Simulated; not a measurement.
# Effect of pressure −2 GPa on HfS2

Base system: HfS2 in the CdI2 type structure (space group P-3m1, No. 164; a = 3.547 Å, c = 5.577 Å; layered, stacked along the Cartesian z axis).

Modification: a negative pressure, −2 GPa.

All numbers come from Kohn–Sham DFT with the PBEsol-D3(BJ) functional, run with PAW and 420 eV plane waves, spin-orbit coupling left out. Settings: 11×11×6 k-points, 0.05 eV Fermi–Dirac smearing.

The volume per atom grows by 1.32 Å³ (20.26 Å³ → 21.58 Å³) and the lattice parameter a grows by 0.0705 bohr (6.704 bohr → 6.774 bohr). The c/a ratio grows by 0.050 to 1.622 and the shortest interatomic distance increases by 0.024 bohr to 4.778 bohr. The enthalpy H = E + PV relative to the base's energy is -0.26 eV/atom and the band gap goes up by 0.35 eV, from 0.45 eV to 0.80 eV. The gap character becomes indirect, K–Γ (87 % along) → L (base: indirect, Γ → L) and the electron mass (principal values) goes from 0.23, 0.63, 2.5 mₑ (at L) to 0.23, 0.83, 2.7 mₑ (at L).

Final structure:

```
CELL_PARAMETERS angstrom
      3.58478     0.00000     0.00000
     -1.79239     3.10451     0.00000
      0.00000     0.00000     5.81607
ATOMIC_POSITIONS crystal
  Hf 0.00000 0.00000 0.00000
  S  0.33333 0.66667 0.24965
  S  0.66667 0.33333 0.75035
```

With Hf present, leaving out spin-orbit coupling can change the band edges. Load acts through the strain it causes; cell and atoms are relaxed under it. Masses are band curvatures over ±0.01 Å⁻¹ around the edge. No phonon test of stability was made.
